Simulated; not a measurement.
```yaml
crystal:
  lattice:
    - [3.05781, 0.00000, 0.00000]
    - [-1.52890, 2.64814, 0.00000]
    - [0.00000, 0.00000, 35.01026]
  atoms:
    - { symbol: Li, position: [0.00000, 0.00000, 0.00000] }
    - { symbol: Li, position: [0.33333, 0.66667, 0.07143] }
    - { symbol: Li, position: [0.00000, 0.00000, 0.14286] }
    - { symbol: Li, position: [0.33333, 0.66667, 0.21429] }
    - { symbol: Li, position: [0.00000, 0.00000, 0.28571] }
    - { symbol: Li, position: [0.33333, 0.66667, 0.35714] }
    - { symbol: Li, position: [0.66667, 0.33333, 0.42857] }
    - { symbol: Li, position: [0.00000, 0.00000, 0.50000] }
    - { symbol: Li, position: [0.66667, 0.33333, 0.57143] }
    - { symbol: Li, position: [0.00000, 0.00000, 0.64286] }
    - { symbol: Li, position: [0.66667, 0.33333, 0.71429] }
    - { symbol: Li, position: [0.00000, 0.00000, 0.78571] }
    - { symbol: Li, position: [0.66667, 0.33333, 0.85714] }
    - { symbol: Li, position: [0.33333, 0.66667, 0.92857] }
```

Calculation: PBE (plane waves to 420 eV, PAW). No spin–orbit coupling. Its k-point mesh 27×27×3, Fermi–Dirac width 0.1 eV.

Task: This stack holds a planar fault. Which, and at what energy?

Result: 2 × I2 fault in 2H of Li (in a parent form that need not be the stable one), layers hhhhhcchhhhhcc; about 0 mJ/m² each.
